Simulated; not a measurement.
Take LiF in the rock salt structure (space group Fm-3m, No. 225; a = 4.0679 Å) as the base. Axes: x, y, z lie along the cube axes.

Method: PBE, PAW, cutoff 420 eV, no spin-orbit coupling.

A first run, uniaxial strain ε_xx = +2.14 %, gives secant values C11 ≈ 95 GPa and C12 ≈ 44 GPa from its stress. A second run applies biaxial strain +2.21 %, plane normal [001], relaxed out of plane.

### Question
What does linear elasticity predict for −ε⊥/ε∥ in the second run, and what does the run give?

### Answer
Linear elasticity: 2 C12/C11 = 0.93. The run gives 0.79; any difference comes from nonlinear terms at these strains and numerical noise.

Stability against distortions was not tested.
